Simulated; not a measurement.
Rutile ZnF2 was calculated with revPBE (PAW).

Numerical settings: plane-wave cutoff 520 eV, 8×8×12 k mesh (along the axes of the cell as run), Fermi–Dirac smearing 0.01 eV, scalar-relativistic PAW data made under PBE.

Cell (relaxed at this level):

```yaml
crystal:
  lattice:
    - [4.87492, 0.00000, 0.00000]
    - [0.00000, 4.87492, 0.00000]
    - [0.00000, 0.00000, 3.19624]
  atoms:
    - { symbol: Zn, position: [0.00000, 0.00000, 0.00000] }
    - { symbol: Zn, position: [0.50000, 0.50000, 0.50000] }
    - { symbol: F, position: [0.30548, 0.30548, 0.00000] }
    - { symbol: F, position: [0.80548, 0.19452, 0.50000] }
    - { symbol: F, position: [0.19452, 0.80548, 0.50000] }
    - { symbol: F, position: [0.69452, 0.69452, 0.00000] }
```

Give the computed bulk modulus B0, band gap and smallest direct gap on the k points sampled.


bulk modulus B0: 77.6 GPa
band gap: 3.62 eV (indirect)
smallest direct gap on the k points sampled: 3.67 eV

Measured, for comparison: band gap 7.5 ± 0.5 eV (temperature not stated, midpoint of the printed range; as tabulated in Kurzydłowski et al. (2020), arXiv:1912.01850). Computed (rounded) less measured: band gap not scored (a reference that its source doubts or gives as a wide range).

Note: the bulk modulus comes from volumes at which shape and atoms were relaxed.

The computed numbers hold no vibrational or temperature effects.
